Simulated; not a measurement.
SiC (zinc blende, 3C), cut as (110) film, 6 layers, monohydride; geometry relaxed with PBE. The relaxation kept the symmetry of its start, so a lower minimum of less symmetry isn't excluded. The in-plane lattice is held at the bulk value. With PBE run with an electronic-structure code the gap on the k-mesh of the run is 2.03 eV. k-points: Γ-centred 6×8×1 mesh; occupations: Fermi-Dirac, 0.020 eV; spin polarisation not allowed. Scalar-relativistic, no spin-orbit coupling.

**Question.** What gap does HSE06 give on the same geometry and mesh?

**Answer.** 2.94 eV, wider by 0.91 eV.
